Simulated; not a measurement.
# Response to strain in BN

The parent structure is BN in the h-BN type structure (space group P6_3/mmc, No. 194; a = 2.506 Å, c = 6.616 Å; layered, stacked along the Cartesian z axis). Axes: x lies along a and z along c of the hexagonal cell.

Strains are applied to the cell and any free atomic positions relax; under biaxial strain the out-of-plane vector relaxes too.

The values are results of PBE-D3(BJ) (PAW, without spin-orbit coupling), earlier PAW set, not measurements.

Notes on the quantities. energy relative to the base: free energy F.

| change | volume per atom | band gap | energy relative to the base |
|---|---|---|---|
| base | 8.99 Å³ | 4.24 eV | 0 meV/atom |
| biaxial strain −3.02 %, plane normal [001], relaxed out of plane | 8.42 Å³ | 4.39 eV | – |
| biaxial strain +2.40 %, plane normal [001], relaxed out of plane | 9.45 Å³ | 4.11 eV | – |
| isotropic strain +3.98 % | 10.11 Å³ | … | … |
| isotropic strain +5.63 % | 10.60 Å³ | 4.02 eV | +168 meV/atom |
| uniaxial strain ε_xx = −0.92 % | 8.91 Å³ | 4.22 eV | +2.1 meV/atom |
| uniaxial strain ε_xx = +2.85 % | 9.25 Å³ | 4.09 eV | +19 meV/atom |
| uniaxial strain ε_yy = −3.68 % | 8.66 Å³ | 4.21 eV | +35 meV/atom |
| uniaxial strain ε_zz = −2.46 % | 8.77 Å³ | 4.19 eV | +0.5 meV/atom |

Q: What belongs in the blanks?

A: 
- isotropic strain +3.98 %, band gap: 4.08 eV
- isotropic strain +3.98 %, energy relative to the base: +88 meV/atom

Gaps are Kohn–Sham eigenvalue differences; semilocal functionals usually give less than the measured gap. No phonon test of stability was made.
